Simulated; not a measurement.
Step 1 of the relaxation of Er on the Ga site in zinc-blende GaSb, charge 0: positions (Å) and forces (eV/Å). Level of theory: PBE, PAW (plane waves to 420 eV). 2×2×2 shifted k-points, spin-polarised from a moment of 3 μB. The relaxation began from host sites, with small random moves. Other starts of this defect can end lower.

```
64
Lattice="12.4252 0.0000 0.0000 0.0000 0.0000 -12.4252 0.0000 12.4252 0.0000" Properties=species:S:1:pos:R:3:forces:R:3 pbc="T T T"
Er    -0.0255    -0.0185     0.0511    0.9981   -0.3184   -0.1899
Ga    -0.0071     3.1035    -3.1110   -0.1253   -0.0770    0.1068
Ga     3.1097     3.0980    -0.0009   -0.0318    0.1456    0.1146
Ga     3.1139    -0.0001    -3.1015    0.0880    0.0072   -0.2030
Sb     1.5495     4.6630    -1.5606    0.0305   -0.0982    0.0378
Sb     1.5502     1.5565    -4.6673    0.0487   -0.0528    0.1084
Sb     4.6586     1.5620    -1.5547    0.0508   -0.1106    0.0554
Sb     4.6554     4.6626    -4.6521    0.0523   -0.0734   -0.0670
Ga     0.0070     6.2076    -0.0026   -0.0371    0.0756    0.0072
Ga    -0.0013     9.3112    -3.1018    0.1407   -0.0279   -0.1080
Ga     3.1141     9.3227    -0.0023   -0.0107   -0.0265   -0.0999
Ga     3.1036     6.2041    -3.1073    0.0196    0.1057    0.0365
Sb     1.5862    10.8644    -1.6026    0.8037   -0.9365   -0.7654
Sb     1.5618     7.7681    -4.6582   -0.1496   -0.0994   -0.0201
Sb     4.6596     7.7631    -1.5446    0.0101   -0.0606   -0.0438
Sb     4.6677    10.8757    -4.6591   -0.0171   -0.0140   -0.0203
Ga     0.0066    -0.0011    -6.2065   -0.0202   -0.0252   -0.0706
Ga     0.0057     3.1130    -9.3171   -0.0701    0.1905    0.1545
Ga     3.1076     3.0975    -6.2110    0.0112    0.0783   -0.0316
Ga     3.1027     0.0081    -9.3206    0.0245    0.0770   -0.0431
Sb     1.5614     4.6582    -7.7693   -0.0755    0.0556    0.0858
Sb     1.5324     1.5994   -10.8400    1.4365    1.0299    1.0008
Sb     4.6551     1.5561    -7.7731    0.0999   -0.0682    0.0809
Sb     4.6632     4.6676   -10.8729    0.0272   -0.0629   -0.0880
Ga    -0.0018     6.2057    -6.2072    0.0975    0.0229   -0.0213
Ga     0.0040     9.3270    -9.3186    0.0087   -0.2663    0.2140
Ga     3.0996     9.3152    -6.2079    0.0809    0.0489   -0.0323
Ga     3.1130     6.2085    -9.3233   -0.0426    0.0241    0.0127
Sb     1.5576    10.8732    -7.7735    0.0118    0.0013    0.0898
Sb     1.5598     7.7718   -10.8711   -0.0251   -0.0290   -0.0220
Sb     4.6587     7.7568    -7.7660    0.0217    0.0982   -0.0113
Sb     4.6671    10.8696   -10.8762   -0.0775    0.0753    0.0390
Ga     6.2191    -0.0023     0.0058   -0.0437    0.0040   -0.0939
Ga     6.2143     3.0978    -3.1089    0.0289    0.1120    0.0268
Ga     9.3227     3.0982     0.0005   -0.0970    0.0555   -0.0758
Ga     9.3172     0.0012    -3.1151    0.0147    0.0523    0.0558
Sb     7.7715     4.6664    -1.5530   -0.0225   -0.0897    0.0096
Sb     7.7699     1.5537    -4.6515   -0.0472   -0.0405   -0.1624
Sb    10.8766     1.5131    -1.5087   -1.4701    1.6434   -1.8362
Sb    10.8773     4.6522    -4.6599   -0.0366    0.0776    0.0254
Ga     6.2132     6.2075    -0.0074    0.0068    0.0271    0.0377
Ga     6.2132     9.3151    -3.0982   -0.0319   -0.0489   -0.0675
Ga     9.3139     9.3248     0.0046    0.0349   -0.0264    0.1473
Ga     9.3237     6.2179    -3.1008   -0.0009   -0.0203   -0.0866
Sb     7.7645    10.8643    -1.5575    0.0333    0.0955    0.0254
Sb     7.7664     7.7642    -4.6683   -0.0038    0.0139    0.0543
Sb    10.8702     7.7745    -1.5544    0.0280   -0.0489    0.0926
Sb    10.8796    10.8673    -4.6605   -0.0171    0.0341    0.0233
Ga     6.2093    -0.0083    -6.2138    0.0387    0.0834   -0.0173
Ga     6.2147     3.1037    -9.3273   -0.0274    0.0701    0.0791
Ga     9.3261     3.1103    -6.2163   -0.0072   -0.0693    0.0307
Ga     9.3178     0.0059    -9.3122   -0.0139   -0.0844    0.0117
Sb     7.7724     4.6618    -7.7602   -0.0400   -0.0534   -0.0784
Sb     7.7575     1.5511   -10.8690    0.0957    0.0037   -0.0267
Sb    10.8793     1.5507    -7.7705   -0.0099    0.0441    0.0670
Sb    10.8697     4.6573   -10.8805    0.0029    0.0427    0.0869
Ga     6.2123     6.2061    -6.2189   -0.0152    0.0125    0.0482
Ga     6.2179     9.3240    -9.3241   -0.0152   -0.0452    0.0759
Ga     9.3209     9.3276    -6.2137    0.0126   -0.0594   -0.0167
Ga     9.3191     6.2206    -9.3148    0.0158   -0.0199   -0.0533
Sb     7.7739    10.8758    -7.7667   -0.0783    0.0242    0.0223
Sb     7.7572     7.7635   -10.8735    0.0298   -0.0250   -0.0454
Sb    10.8746     7.7603    -7.7590    0.0754    0.0340    0.0115
Sb    10.8953    10.8501   -10.8213   -1.8191   -1.4883    1.3219
```

The cell's energy here lies 1.13 eV above the relaxed end, reached after 6 steps.
